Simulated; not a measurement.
Consider a 12-atom supercell of Ir in the fcc (Cu type) structure (space group Fm-3m, No. 225; a = 3.871 Å) at its relaxed geometry.

(Cell as relaxed with PBE.)

Levels (PAW): PBE (420 eV, no SOC); r2SCAN (500 eV, no SOC).

Each level relaxes its own structure.

Perturbation: a neutral Li interstitial (started 1.94 Å from the nearest host atom), atoms relaxed at fixed cell, starting from a slightly rattled geometry.

| quantity | PBE | r2SCAN |
|---|---|---|
| pressure | 20.2 GPa | (withheld) |
| final site of the added atom | 6 Ir at 2.08 Å (octahedral) | (withheld) |
| largest displacement of a host atom from its site in the perfect cell | 0.14 Å | (withheld) |

Task: Given the PBE results, estimate those of r2SCAN.

Result: 
- pressure, r2SCAN: 21.4 GPa
- final site of the added atom, r2SCAN: 6 Ir at 2.06 Å (octahedral)
- largest displacement of a host atom from its site in the perfect cell, r2SCAN: 0.14 Å

PBE's pressure lies 1.2 GPa below r2SCAN's; they disagree on the final site of the added atom; the two agree on the largest displacement of a host atom from its site in the perfect cell. Neither level is exact; r2SCAN is the comparison here, not a measurement.

The cell is small, so the values are those of an ordered compound at a high defect concentration; dilute-limit values will differ. The final runs are not spin-polarised. An odd electron count without spin: LiIr12.
